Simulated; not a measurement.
(GaP)4/(CdO)6 wurtzite (10-10) superlattice on GaP (GaP and CdO held in this type, which need not be the stable form)

A (10-10) superlattice of 4 layers of GaP and 6 of CdO (both in the wurtzite type), in-plane lattice that of GaP; the cell holds Ga8P8Cd12O12 (GaP and CdO held in this type, which need not be the stable form).

The numbers are results of PBE (plane waves to 420 eV, PAW), not measurements. Spin–orbit coupling is left out; PBE gaps are too small against experiment. Its k-point mesh 8×5×1, Fermi–Dirac width 0.01 eV.

| Quantity | Value |
|---|---|
| period | 30.62 Å |
| in-plane lattice vector | 3.882 Å |
| strain of bulk CdO held on this lattice, in plane and along the normal | +5.78 and +10.34 %, then -9.83 % |
| PBE gap of the superlattice over the mesh and listed points off it | under 0.05 eV, a closing that PBE's small gaps can cause |

```xyz
40
Lattice="3.8820 0.0000 0.0000 0.0000 6.3958 0.0000 0.0000 0.0000 30.6183" Properties=species:S:1:pos:R:3 pbc="T T T"
Ga     0.0000    -0.2804    -0.2393
P      0.0000     2.0903    -0.0641
Ga     1.9410     2.8723     1.0280
P      1.9410     5.2646     0.8750
Ga     1.9410    -0.3110     3.1239
P      1.9410     2.0752     3.2640
Ga     0.0000     2.8852     4.3730
P      0.0000     5.2752     4.2563
Ga     0.0000    -0.3127     6.4948
P      0.0000     2.0773     6.6115
Ga     1.9410     2.8869     7.7439
P      1.9410     5.2731     7.6038
Ga     1.9410    -0.3255     9.8398
P      1.9410     2.0667     9.9928
Ga     0.0000     2.9175    11.1071
P      0.0000     5.2882    10.9319
Cd     0.0000     0.1215    13.1697
O      0.0000     2.4837    12.9761
Cd     1.9410     3.4640    13.9151
O      1.9410     5.7277    14.0447
Cd     1.9410     0.2758    16.0797
O      1.9410     2.5953    15.9678
Cd     0.0000     3.4940    16.8256
O      0.0000     5.7944    16.8509
Cd     0.0000     0.2928    18.9239
O      0.0000     2.6084    18.8927
Cd     1.9410     3.4938    19.7049
O      1.9410     5.8039    19.7070
Cd     1.9410     0.2959    21.7812
O      1.9410     2.6060    21.7790
Cd     0.0000     3.4907    22.5621
O      0.0000     5.8063    22.5933
Cd     0.0000     0.2961    24.6605
O      0.0000     2.5965    24.6352
Cd     1.9410     3.4737    25.4064
O      1.9410     5.7932    25.5183
Cd     1.9410     0.2662    27.5709
O      1.9410     2.5298    27.4414
Cd     0.0000     3.3194    28.3163
O      0.0000     5.6816    28.5100
```
